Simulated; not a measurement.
## A computed series for GaAgS2: response to strain

The parent structure is GaAgS₂ in the chalcopyrite structure (space group I-42d, No. 122; a = 5.6513 Å, c = 10.4988 Å). Axes: x, y, z lie along a, b, c of the conventional cell.

Strains are applied to the cell and any free atomic positions relax; under biaxial strain the out-of-plane vector relaxes too.

Computed with an electronic-structure code, PBEsol, PAW, cutoff 420 eV, no spin-orbit coupling.

Notes on the quantities. energy relative to the base: free energy F.

```csv
variant,electron mass,energy relative to the base,band gap
base,"0.12 mₑ along c, 0.14 mₑ across (at Γ)",0 meV/atom,0.93 eV
"biaxial strain −1.55 %, plane normal [001], relaxed out of plane","0.12 mₑ out of plane, 0.14 mₑ in plane (at Γ)",(withheld),0.94 eV
"biaxial strain −1.06 %, plane normal [001], relaxed out of plane","0.12 mₑ out of plane, 0.14 mₑ in plane (at Γ)",(withheld),0.93 eV
"biaxial strain −0.26 %, plane normal [001], relaxed out of plane","0.12 mₑ out of plane, 0.14 mₑ in plane (at Γ)",+0.1 meV/atom,0.93 eV
"biaxial strain +0.38 %, plane normal [001], relaxed out of plane","0.12 mₑ out of plane, 0.14 mₑ in plane (at Γ)",+0.1 meV/atom,0.93 eV
isotropic strain +0.46 %,"0.12 mₑ along c, 0.14 mₑ across (at Γ)",+0.9 meV/atom,0.89 eV
uniaxial strain ε_xx = −1.63 %,(withheld),+1.7 meV/atom,0.98 eV
```

Fill in the withheld entries from the trend.


- biaxial strain −1.55 %, plane normal [001], relaxed out of plane, energy relative to the base: +2.2 meV/atom
- biaxial strain −1.06 %, plane normal [001], relaxed out of plane, energy relative to the base: +1.0 meV/atom
- uniaxial strain ε_xx = −1.63 %, electron mass: 0.12 mₑ along z, 0.14 mₑ across (at Γ)

Effective masses come from finite differences of ±0.01 Å⁻¹. Whether these cells are dynamically stable was not tested.
